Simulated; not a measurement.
Starting structure for a constructed model of the (110) surface of bcc Mo, a layer of Ti in place of the third plane (bottom of the slab: a bare face, its two planes held).

```
CELL_PARAMETERS angstrom
      2.73735     0.00000     0.00000
     -0.91245     2.58080     0.00000
      0.00000     0.00000    27.50000
ATOMIC_POSITIONS crystal
  Mo 0.50000 0.50000 0.29551
  Mo 0.00000 0.00000 0.37678
  Mo 0.50000 0.50000 0.45805
  Ti 0.00000 0.00000 0.54064
  Mo 0.50000 0.50000 0.62322
  Mo 0.00000 0.00000 0.70449
```

All values below come from PBE (plane waves to 420 eV, PAW).

Model: 6-atom slab, 11.2 Å thick at the start with caps and adatoms (thin: gaps and levels are the slab's own), 14x14x1 mesh, Fermi-Dirac 0.1 eV, dipole correction, 2 atoms held, the rest relaxed; symmetry of the start imposed; no spin, no spin-orbit, no U. Held atoms (counted from 1): 1, 2.

Task: Which atoms move most when this structure relaxes, how far, and what energy is gained?

Result: the energy falls by 0.050 eV. In PBE it lies 0.03 eV a 1x1 cell over the lowest computed structure of the same composition (a layer of Ti in place of the second plane). Moves over a fifth of the largest (Å, atoms counted from 1):

```tsv
atom	Δx	Δy	Δz
Mo6	0.00	0.00	-0.18
Ti4	0.00	0.00	-0.06
Mo5	0.00	0.00	-0.06
```

Path of the relaxation:

```json
[
 {"step": "1", "E − E_final (eV)": "0.050", "largest force component (eV/Å)": "0.713"},
 {"step": "2", "E − E_final (eV)": "0.040", "largest force component (eV/Å)": "0.866"},
 {"step": "3", "E − E_final (eV)": "0.003", "largest force component (eV/Å)": "0.106"},
 {"step": "4", "E − E_final (eV)": "0.000", "largest force component (eV/Å)": "0.015"},
 {"step": "5", "E − E_final (eV)": "0.000", "largest force component (eV/Å)": "0.015"}
]
```
